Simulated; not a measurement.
Base system: Na$_{2}$Te in the anti-fluorite structure (space group Fm-3m, No. 225; a = 7.246 Å). Axes: x, y, z lie along the cube axes.

Calculations: PBEsol (PAW; 420 eV plane waves; without spin-orbit coupling).

For the base:

| Item | Value |
|---|---|
| Valley order | Γ 2.02 eV; X along ⟨100⟩ 2.94 eV |

It is then changed as follows: a pure shear with ε_xy = ε_yx = 0.0143, atoms relaxed at fixed cell.

Q: Estimate the effect on the stress.

A: The stress (xx, yy, zz, yz, xz, xy; compression positive) is (0.01, 0.01, 0.02, 0.00, 0.00, -0.34) GPa.

Q: Estimate the effect on the valley order.

A: The valley order (the lowest conduction-band minima on the path, energy above the VBM, named in the base's zone) becomes Γ 1.97 eV; X along [001] 2.88 eV; X along [100] 2.89 eV (base: Γ 2.02 eV; X along ⟨100⟩ 2.94 eV).

With Te present, leaving out spin-orbit coupling can change the band edges. The levels and masses belong to the bands next to the band gap. The cells carry an imposed strain or load. No phonon test of stability was made.
